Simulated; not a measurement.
Given:

```xyz
6
Lattice="3.1730 0.0000 0.0000 -1.5865 2.7479 0.0000 0.0000 0.0000 12.4359" Properties=species:S:1:pos:R:3 pbc="T T T"
S      1.5865     0.9160     1.5532
Mo     0.0000     1.8320     3.1090
S      1.5865     0.9160     4.6647
S      0.0000     1.8320     7.7712
Mo     1.5865     0.9160     9.3269
S      0.0000     1.8320    10.8827
```

No spin polarisation.

All numbers come from Kohn–Sham DFT with the r2SCAN+rVV10 functional, run with PAW and 500 eV plane waves, spin-orbit coupling left out. Settings: 12×12×3 k-points, 0.05 eV Fermi–Dirac smearing.

Task: Estimate the band gap.

Result: 1.01 eV.

Task: What is the computed gap character (in this cell's own zone, which can be folded)?

Result: Indirect, Γ → K–Γ (47 % along).

Gaps are read on the SCF mesh and a high-symmetry path. No symmetry-breaking start was tried, so stability is untested.
